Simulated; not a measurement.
An input (r2SCAN, PAW, cutoff 500 eV, spin-orbit coupling left out):

Input:
```yaml
crystal:
  lattice:
    - [3.8292599248, 0, 0]
    - [0, 3.8292599248, 0]
    - [0, 0, 4.5001852731]
  atoms:
    - { symbol: Ti, position: [0.5, 0.5, 0.475125825] }
    - { symbol: Pb, position: [0, 0, 0.0235678164] }
    - { symbol: O, position: [0.5, 0.5, 0.8629086004] }
    - { symbol: O, position: [0.5, 0, 0.3721988791] }
    - { symbol: O, position: [0, 0.5, 0.3721988791] }
basis: { ecutwfc: 500, ecutrho_ratio: 4, xc_grid: 4, fft_grid_basis: typed }
kpoints: { mp_grid: { grid: [9, 9, 8] } }
hamiltonian:
  xc: r2scan
  dispersion: none
  pseudopotentials: { kind: paw }
scf: { occupations: { method: fermi_dirac, width: 0.05 }, convergence: { dr2_threshold: 0.0000000005 } }
output: { forces: true, stress: true }
checkpoint: { write: state.ck, write_every: 1000 }
```

Task: Which symmetry and how many k-points will the program report, and about how many plane waves at Γ?

Result: Space group P4mm (ITA 99) with 8 operations, k-points 75 of 648, and 1681 plane waves at Γ.

Task: And the final pressure?

Result: 0.67 GPa (compression positive).

Single points use the geometry relaxed with PBEsol. Load acts through the strain it causes; cell and atoms are relaxed under it. No phonon test of stability was made. All final runs are without spin polarisation. The cell was made from PbTiO₃ (space group P4mm, No. 99) by this change: pressure −1 GPa.
